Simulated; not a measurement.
# Quick settings and what they miss: a (001) slab of ZnS (cut from a parent of space group no. 216; 8 atoms in the cell)

Self-consistent single point.

```xyz
8
Lattice="3.7451 0.0000 0.0000 -3.7451 3.7451 0.0000 0.0000 0.0000 21.4279" Properties=species:S:1:pos:R:3 pbc="T T T"
S      0.0000     1.8725     8.6937
S      1.8725     0.0000     6.0000
S      0.0000     1.8725    14.0811
S      1.8725     0.0000    11.3874
Zn     0.0000     0.0000    10.0405
Zn    -1.8725     1.8725     7.3469
Zn     0.0000     0.0000    15.4279
Zn    -1.8725     1.8725    12.7342
```

Method: LDA (PW92), default PAW files made with PBE (plane waves).

Base settings: basis.ecutwfc = 30.9 Ry; kpoints.mp_grid.grid = 9 9 1; hamiltonian.xc = lda; hamiltonian.pseudopotentials = {kind: paw} (the program's default PAW files); scf.occupations.method = gaussian; scf.occupations.width = 0.02 Ry.

Tight run (finer mesh or higher cutoff; not a proven limit): basis.ecutwfc: 30.9 Ry → 43.4 Ry; kpoints.mp_grid.grid: 9 9 1 → 13 13 1; scf.convergence.dr2_threshold: default (1e-07 eV) → 1e-09 eV. It gave Fermi level (on the code's own zero) 0.46 eV; pressure averaged over the cell with its vacuum -1.27 GPa; largest force (vector length) 0.677 eV/Å.

Quick runs, as changes from the base:
- A: the base itself
- B: basis.ecutwfc: 30.9 Ry → 15.4 Ry; kpoints.mp_grid.grid: 9 9 1 → 2 2 1; hamiltonian.xc: lda → pbesol; scf.occupations.width: 0.02 Ry → 0.01 Ry; scf.convergence.dr2_threshold: default (1e-07 eV) → 0.0001 eV [PBEsol]
- C: basis.ecutwfc: 30.9 Ry → 21.7 Ry; kpoints.mp_grid.grid: 9 9 1 → 4 4 1; scf.occupations.width: 0.02 Ry → 0.0367 Ry; scf.convergence.dr2_threshold: default (1e-07 eV) → 0.0001 eV
- D: basis.ecutwfc: 30.9 Ry → 24.6 Ry; kpoints.mp_grid.grid: 9 9 1 → 2 2 1; hamiltonian.xc: lda → pbesol; scf.occupations.method: gaussian → methfessel_paxton; scf.occupations.width: 0.02 Ry → 0.0147 Ry; scf.convergence.dr2_threshold: default (1e-07 eV) → 0.001 eV [PBEsol]
- E: basis.ecutwfc: 30.9 Ry → 18.4 Ry; kpoints.mp_grid.grid: 9 9 1 → 6 6 1; scf.convergence.dr2_threshold: default (1e-07 eV) → 0.001 eV
- F: basis.ecutwfc: 30.9 Ry → 15.4 Ry; kpoints.mp_grid.grid: 9 9 1 → 8 8 1; scf.occupations.method: gaussian → fermi_dirac; scf.occupations.width: 0.02 Ry → 0.0367 Ry; scf.convergence.dr2_threshold: default (1e-07 eV) → 0.0001 eV

Energies are extrapolated to zero smearing width, which holds to low order in the width alone.

Dashes: energy of B, D, another energy zero.

† marks runs with another functional, U, potentials or spin treatment: their distance from the tight run is not a convergence error alone.

The count of work is k-points × plane waves × bands × iterations; it is no time. 

The starting cell comes from a database of computed structures (which also holds hypothetical and non-ambient phases and stackings), without a prior relaxation at this level. The slab is cut from that crystal, and its faces are unrelaxed. Its lattice was rescaled in the plane by a random factor within 2.5 % of one. Spin polarisation is off, though cut faces can carry moments; the slab shows no gap. The two faces of this cut differ, and no dipole correction was used.

| run | energy less tight (meV/atom) | largest miss in a force vector (eV/Å) | count of work / tight |
|---|---|---|---|
| A | 0.7 | 0.004 | 0.26 |
| B† | – | 0.322 | 0.013 |
| C | 90.3 | 0.056 | 0.034 |
| D† | – | 0.216 | 0.017 |
| E | 605.6 | 0.097 | 0.044 |
| F | 2490.0 | 0.234 | 0.070 |

Among the runs at the tight run's level, the energy misses run from 0.7 to 2490.0 meV/atom.

Keys are those of the program.
